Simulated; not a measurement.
**3 layers of AlN-ML, started at antiparallel, shifted by (2/3,1/3) (facing Al atop Al, which symmetry holds, so that it need not be a minimum against sliding; AlN-ML a predicted or substrate-bound sheet, here free)**

Calculation: PBE+D3(BJ) (plane waves to 420 eV, PAW). Scalar-relativistic, without spin–orbit coupling; PBE gaps are too small against experiment. Its k-point mesh 12×12×1, Fermi–Dirac width 0.01 eV. A dipole correction is on.

- gap between facing atomic planes: 3.56, 3.56 Å
- step of the vacuum level across the stack (top less bottom): -0.01 eV (zero by the stack's mirror symmetry; the rest is numerical noise)
- PBE gap over the mesh and listed points off it: 2.31 eV, indirect (lowest direct gap 3.02 eV)
- valence and conduction edges under the vacuum level of the lower face: 5.38 and 3.06 eV

```xyz
6
Lattice="3.1214 0.0000 0.0000 -1.5607 2.7032 0.0000 0.0000 0.0000 24.7000" Properties=species:S:1:pos:R:3 pbc="T T T"
Al     0.0000     1.8022     8.7924
N      1.5607     0.9011     8.7834
Al     0.0000     1.8022    12.3494
N      0.0000     0.0000    12.3493
Al     0.0000     1.8022    15.9083
N      1.5607     0.9011    15.9172
```
